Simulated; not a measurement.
Consider a (001) superlattice of 6 double layers of BAs and 6 of InN (both in the zinc blende type), in-plane lattice that of BAs; the cell holds B6As6In6N6, stacked along +z as B, As, B, As and so on, then In, N, In, N and so on; slopes are taken along +z; its two interfaces are unlike, and offsets are their mean (InN held in this type, which need not be the stable form).

Method: PBE (plane waves to 420 eV, PAW). No spin–orbit coupling; PBE gaps are too small against experiment. Its k-point mesh 9×9×1, Fermi–Dirac width 0.01 eV.

### Question
Predict its period and gap.

### Answer
* **period**: 30.68 Å
* **in-plane lattice vector**: 3.401 Å
* **strain of bulk InN held on this lattice, in plane and along the normal**: -4.74 %, then +5.67 %
* **PBE gap of the superlattice over the mesh and listed points off it**: closed, bands overlapping by 0.7 eV (PBE may overstate the overlap)
* **slope of the mean potential energy in BAs**: -3.9 MV/cm × e
* **slope of the mean potential energy in InN**: +3.3 MV/cm × e
